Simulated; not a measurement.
Base system: a 16-atom supercell of CdSe in the zinc blende structure (space group F-43m, No. 216; a = 6.196 Å) at its relaxed geometry.

Computed with PBE (PAW, spin-orbit coupling left out).

Base values:

```
Item       Result
--------  -------
Pressure  0.0 GPa
```

Perturbation: one Se atom is replaced by Ru, atoms relaxed at fixed cell, starting from a slightly rattled geometry.

### Question
Estimate the effect on the pressure and largest displacement of a host atom from its site in the perfect cell.

### Answer
The pressure goes from zero to 0.5 GPa; the largest displacement of a host atom from its site in the perfect cell amounts to 0.05 Å.

The magnetic state is the one reached from the starting moments; the real material's order can differ, and small cells can't hold many antiferromagnetic ones. In so small a cell the defect repeats every few ångströms: this is an ordered compound, not a dilute defect. The defect cell is spin-polarised and ends with 2.0 μB.
